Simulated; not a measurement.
```xyz
11
Lattice="3.9091 0.0000 0.0000 -1.9545 3.3853 0.0000 0.0000 0.0000 35.2608" Properties=species:S:1:pos:R:3 pbc="T T T"
Ca     0.0000     0.0000    -0.0079
Ca     0.0000     2.2569     3.1956
Ca     0.0000     0.0000     6.4048
Ca     0.0000     2.2569     9.6128
Ca     0.0000     0.0000    12.8209
Ca     0.0000     2.2569    16.0288
Ca     0.0000     0.0000    19.2369
Ca     0.0000     2.2569    22.4450
Ca     0.0000     0.0000    25.6541
Ca     0.0000     2.2569    28.8576
Ca     0.0000     4.5138    32.0552
```

Level of theory: PBE (plane waves to 420 eV, PAW). No spin–orbit coupling. Its k-point mesh 27×27×4, Fermi–Dirac width 0.1 eV.

This stack holds a planar fault. Which, and at what energy?

1 × E fault in 2H of Ca (in a parent form that need not be the stable one), layers chhhhhhhhcc; about -20 mJ/m² each.
